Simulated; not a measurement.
**GaSe: response to strain**

The reference is GaSe in the beta-GaS type structure (space group P6_3/mmc, No. 194; a = 3.7536 Å, c = 16.1179 Å; layered, stacked along the Cartesian z axis). Axes: x lies along a and z along c of the hexagonal cell.

Strains are applied to the cell and any free atomic positions relax; under biaxial strain the out-of-plane vector relaxes too.

Levels (PAW): r2SCAN+rVV10 (500 eV, scalar-relativistic without spin-orbit coupling); HSE06 (420 eV, no SOC).

| biaxial strain, plane normal [001], relaxed out of plane (%) | band gap, r2SCAN+rVV10 (eV) | band gap, HSE06 (eV) |
|---|---|---|
| 0 | 1.47 | 1.89 |
| 1.47 | 1.10 | 1.51 |
| 4.43 | ? | ? |
| 4.59 | 0.43 | 0.81 |

Q: Fit E_g = E₀ + Dε (ε in %) to the rows shown and predict the withheld row.

A: Least squares on the printed values gives 

- r2SCAN+rVV10: E₀ = 1.45 eV, D = -225 meV per % of strain (largest residual 0.02 eV); this predicts 0.46 eV, and the run gives 0.46 eV, in agreement
- HSE06: E₀ = 1.88 eV, D = -234 meV per % of strain (largest residual 0.02 eV); this predicts 0.84 eV, and the run gives 0.84 eV, in agreement.

Single points use the geometry relaxed with r2SCAN+rVV10. Stability against distortions was not tested.
